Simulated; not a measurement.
By LDA and PBEsol, the system below comes out a metal.

Input:

```yaml
crystal:
  lattice:
    - [2.47056, 0.00000, 0.00000]
    - [0.00000, 8.08823, 0.00000]
    - [1.23528, 0.00000, 2.13957]
  atoms:
    - { symbol: Co, position: [0.00000, 0.00000, 0.00000] }
    - { symbol: Co, position: [0.00000, 0.50000, 0.00000] }
    - { symbol: Co, position: [0.33333, 0.75000, 0.33333] }
    - { symbol: Co, position: [0.66667, 0.25000, 0.66667] }
```

Space group of this cell: P6_3/mmc. The cell is taken as given; by PBEsol its mean pressure is -6.2 GPa.

Signs of the converged moments (0: under 0.4 μB), in the order of the atoms: + + + +.

The current runs along the normal of the first two printed vectors, which span a (100) plane in the usual hexagonal setting (c is the second printed vector here). All runs by the program, plane waves and PAW, without spin-orbit coupling; the base is PBEsol.

```json
[
 {"run": "base", "mean pressure (GPa)": "-6.2", "G/A, both spins (10¹⁵ S/m²)": "1.10"},
 {"run": "all lengths scaled by 0.98", "mean pressure (GPa)": "8.8", "G/A, both spins (10¹⁵ S/m²)": "…"},
 {"run": "all lengths scaled by 1.02", "mean pressure (GPa)": "-17.2", "G/A, both spins (10¹⁵ S/m²)": "1.06"},
 {"run": "lda in place of pbesol", "mean pressure (GPa)": "-14.7", "G/A, both spins (10¹⁵ S/m²)": "1.12"},
 {"run": "lengths across the current scaled by 0.98, ions clamped", "mean pressure (GPa)": "3.3", "G/A, both spins (10¹⁵ S/m²)": "…"},
 {"run": "lengths across the current scaled by 1.02, ions clamped", "mean pressure (GPa)": "-13.7", "G/A, both spins (10¹⁵ S/m²)": "1.07"},
 {"run": "lengths along the current scaled by 0.97, ions clamped", "mean pressure (GPa)": "1.1", "G/A, both spins (10¹⁵ S/m²)": "1.12"},
 {"run": "lengths along the current scaled by 1.03, ions clamped", "mean pressure (GPa)": "-12.0", "G/A, both spins (10¹⁵ S/m²)": "1.08"}
]
```

Complete the blanks.


- all lengths scaled by 0.98, G/A, both spins (10¹⁵ S/m²): 1.15
- lengths across the current scaled by 0.98, ions clamped, G/A, both spins (10¹⁵ S/m²): 1.14
